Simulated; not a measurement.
Checking a run of the unnamed code on the (100) slab of Pt3Ti (cut from a parent of space group no. 221; 12 atoms in the cell). The aim is a self-consistent single point with DFT, PBE, plane waves, PAW files.

Cell that was meant: a = 3.9200 Å, b = 3.9200 Å, c = 23.8000 Å, α = 90.00°, β = 90.00°, γ = 90.00°.

Part of the input:

Unnamed-code input:
```yaml
    - { symbol: Pt, position: [0.494382, 0.026686, 0.624074] }
basis:
  ecutwfc: 420.0
  ecutrho_ratio: 1
kpoints:
  mp_grid: { grid: [5, 5, 1] }
hamiltonian:
```

Output (repeated stretches shortened):

```
WARN basis.ecutrho_ratio = 1 (ecutrho = 420 eV) is below the records' recommended cutoff
   [... lines left out ...]
Bands: 119, of which v1, the nominal top of the filled ones, is band 99 counted from 1 (98 counted from 0)
Symmetry: 1 space group operations
Space group: P1 (ITA 1), of the structure as read, at distance tolerance 7.2e-5 Å
k-points: 13 of 25 (time reversal used)
Initial density: superposition of atomic densities (neutral atoms: chi_scale 0, normalization atom)
Initial wavefunctions: pseudopotential atomic-orbital guess
Eigensolver: davidson
Functional: x = pbe(κ = 0.804, μ = 0.2195149727645171), c = pbe(β = 0.06672455060314922)
SCF iter   1: F=—  HF=-120234.094066 eV  |F-HF|=—  |Δ(HF+E_count)|=         —  Δρ=8.16e-2  dr2=4.17e1  ethr=3.10e-3  ⟨swp⟩=7.0  Hψ=5876  notcnv=0
all-band conjugate gradients solve this SCF's bands
preconditioner: auto → LDOS
SCF iter   2: F=—  HF=-120239.089997 eV  |F-HF|=—  |Δ(HF+E_count)|=    5.00e0  S|Δr|=    0.00e0  Δρ=9.80e-2  dr2=8.79e1  ethr=3.10e-3  ⟨swp⟩=3.1  Hψ=3978  notcnv=0  defer=117
   [... lines left out ...]
SCF iter  14: F=—  HF=-120228.040398 eV  |F-HF|=—  |Δ(HF+E_count)|=   1.45e-7  S|Δr|=    0.00e0  Δρ=1.15e-5  dr2=4.43e-7  ethr=2.27e-9  ⟨swp⟩=2.0  Hψ=2121  notcnv=0  defer=126
SCF iter  15: F=—  HF=-120228.040398 eV  |F-HF|=—  |Δ(HF+E_count)|=   4.59e-7  S|Δr|=    0.00e0  Δρ=7.51e-6  dr2=2.82e-7  ethr=2.23e-10  ⟨swp⟩=2.8  Hψ=2833  notcnv=0  defer=126
SCF iter  16: F=-120228.040399 eV  HF=-120228.040399 eV  |F-HF|=1.64e-8  |Δ(HF+E_count)|=   8.20e-8  S|Δr|=    0.00e0  Δρ=2.55e-6  dr2=1.46e-8  ethr=5.05e-11  ⟨swp⟩=11.0  Hψ=7764  notcnv=0
SCF 1 converged in 16 iterations: F = -120228.040399 eV  dr2 = 1.46e-8
Stability not checked (fill_not_monotonic)
Free energy (F): -120228.040399 eV
Internal energy: -120228.037655 eV  (E = F + TS)
E sigma→0 (E₀):  -120228.039484 eV
Entropy (-TS):   -0.002743 eV (-0.229 meV/atom)
Fermi energy:    8.300100 eV
--- Forces (eV/Å), atoms counted from 1 ---
  atom   1  Ti    -0.45037712     0.06817946    -1.82251115
  atom   2  Ti    -0.22917739     0.16256856     0.04958614
  atom   3  Ti    -0.06623622     0.15181795     0.08003391
   [... lines left out ...]
  P = ⅓ Tr σ = 2.1215 GPa (21.215 kbar)
  The stress holds the Pulay correction, which leaves out the density cutoff's part. Without it, at fixed plane waves, as pw.x and ABINIT print it …
settings of this run that can trade accuracy for cost: basis.ecutrho_ratio < 4. Do not mix this run's numbers with those of runs without the same settings …
```

Q: Is anything amiss in this input, and did it matter?

A: The run is not sound. The fault is a density cutoff or grid that is too coarse. The density and potential grid has to resolve products of orbitals and any augmentation charge. To fix it, restore the density cutoff. The run converged in 16 iterations without an error; against the sound input the free energy falls by 75.1 meV/atom and the largest force goes from 2.127 to 1.879 eV/Å. The full log also holds (shortened here): “WARN basis.ecutrho_ratio = 1 (ecutrho = 420 eV) is below the records' recommended cutoff”.

An input that runs soundly differs in these lines (not the only fix; some lines may just follow from the change or write a value another way):
```diff
-  ecutrho_ratio: 1
```

With that input, the run converged in 15 iterations: free energy E − TS (on the zero of these files) -120227.1390 eV; Fermi level (on the code's own zero) 8.30 eV; pressure averaged over the cell with its vacuum -0.14 GPa; largest force (vector length) 2.127 eV/Å (DFT, PBE, plane waves, PAW files).

On the sound input: the starting cell has typed, rounded lattice constants, without a prior relaxation at this level. The slab is cut from that crystal, and its faces are unrelaxed. Its atoms were displaced at random. Spin-orbit coupling is off. Spin polarisation is off. The two faces of this cut differ, and no dipole correction was used. Forces in this geometry exceed 1 eV/Å.
